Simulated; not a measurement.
The structure below was relaxed with r2SCAN, no SOC.

```
CELL_PARAMETERS angstrom
      3.06826     0.00000     0.00000
      0.00000     5.31463     0.00000
     -1.52278     0.00000    12.19585
ATOMIC_POSITIONS crystal
  Ir 0.79494 0.50000 0.59043
  Sn 0.44037 0.00000 0.88039
  Sn 0.61457 0.50000 0.22753
  Sn 0.19281 0.00000 0.38276
  Sn 0.80719 0.00000 0.61724
  Sn 0.38543 0.50000 0.77247
  Sn 0.55963 0.00000 0.11961
  Ir 0.20506 0.50000 0.40957
```

Q: Find the space group and the Wyckoff positions.

A: Space group P2/m (No. 10); a = 3.068 Å, b = 5.315 Å, c = 12.291 Å, α = γ = 90.00°, β = 97.12°

```tsv
atom	site	symmetry	x	y	z
Ir	2n	m	0.2051	0.5000	0.4096
Sn	2m	m	0.5596	0.0000	0.1196
Sn	2n	m	0.6146	0.5000	0.2275
Sn	2m	m	0.1928	0.0000	0.3828
```

Q: Describe the coordination.

A: The crystal has 8 atoms in its conventional cell. Conventional cell: a = 3.068 Å, b = 5.315 Å, c = 12.291 Å, α = 90.00°, β = 97.12°, γ = 90.00°. Ir sees 4 Sn at 2.677–2.699 Å and 2 Ir at 2.687 Å and 2 Ir at 3.068 Å. Sn1 has 5 Sn at 2.917–3.068 Å and 2 Sn at 3.554–3.561 Å. Sn2 sees 2 Ir at 2.698 Å and 4 Sn at 2.965–3.068 Å and 4 Sn at 3.604–3.607 Å. Sn3 is surrounded by 2 Ir at 2.677 Å, 2 Sn at 3.068 Å and more Sn up to 3.607 Å (no clear gap to further neighbours). (Neighbours: up to the widest gap in distance over summed covalent radii, below 1.35, at either atom.)

These are small ordered cells, not random alloys; other orderings at the same x differ. No phonon test of stability was made. The final runs are not spin-polarised. The cell was made from Sn by this change: x(Ir) = 0.25, 8 atoms, P2/m.
